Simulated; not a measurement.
Start from Pb in the fcc (Cu type) structure (space group Fm-3m, No. 225; a = 5.034 Å).

Levels (PAW): PBE (420 eV, no spin-orbit coupling); PBE+SOC (420 eV, spin-orbit coupling included).

The geometry is relaxed with PBE.

```
Property        Value
------------  -------
PBE pressure  0.0 GPa
```

Question: What does PBE+SOC give at this geometry for the pressure?

Answer: The pressure goes from zero to 0.3 GPa.

Single points use the geometry relaxed with PBE. The spin-orbit shifts are approximate. Whether these cells are dynamically stable was not tested.
